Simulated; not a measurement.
Results of PBEsol (PAW) for SrSnO3 (Pm-3m, No. 221, 5 atoms in the cell; start mp-546973; a measured phase of this formula has another space group).

Run with plane-wave cutoff 520 eV, 8×8×8 k mesh, Fermi–Dirac smearing 0.01 eV, scalar-relativistic PAW data made under PBE.

Cell (relaxed at this level):

```
SnSrO3
1.0
    4.05807     0.00000     0.00000
    0.00000     4.05807     0.00000
    0.00000     0.00000     4.05807
Sr Sn O
1 1 3
Cartesian
  2.02904   2.02904   2.02904
  0.00000   0.00000   0.00000
  2.02904   0.00000   0.00000
  0.00000   2.02904   0.00000
  0.00000   0.00000   2.02904
```

### Question
Estimate the band gap and bulk modulus B0 that the calculation returns.

### Answer

band gap: 1.38 eV (on the SCF k mesh)
bulk modulus B0: 157 GPa

Note: the relaxation could not lower the start's symmetry, so the cell can be a saddle point above a distorted one; the bulk modulus is −V dP/dV from two relaxed cells at ±2 % in volume.

Spin–orbit coupling is not included.

Computed values are for the static lattice.

It cost roughly 14 core-seconds of CPU time.

A start named mp-… is a Materials Project structure, which need not be a measured phase.
